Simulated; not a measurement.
For HfN (P6₃/mmc, No. 194, 4 atoms in the cell; start mp-1096994; a measured phase of this formula has another space group), LDA (plane waves, PAW) gives:

```
Item                                  Result
------------------------------  ------------
equilibrium lattice constant a       3.103 Å
lattice parameter c                  5.352 Å
cohesive energy                 8.76 eV/atom
```

Problem. What does r²SCAN+rVV10 (plane waves, PAW) give for the same quantities?

Solution. 
- lattice constant a: 3.137 Å (increases by 1.1 %)
- lattice parameter c: 5.413 Å (goes up by 1.1 %)
- cohesive energy: 7.70 eV/atom (decreases by 1.06 eV/atom)

Changes are worked out from the printed values.

Unless a cell is named, each level is at its own relaxed cell (LDA 11.15, r²SCAN+rVV10 11.53 Å³/atom).

Levels without +SOC leave out spin–orbit coupling, which shifts energies and cells of such heavy elements.

Caveats: the relaxation could not lower the start's symmetry, so the cell can be a saddle point above a distorted one (LDA, r²SCAN+rVV10). The program's density-functional and Hartree–Fock values are scalar-relativistic unless marked +SOC, with PAW data made under PBE.

A start named mp-… is a Materials Project structure, which need not be a measured phase.
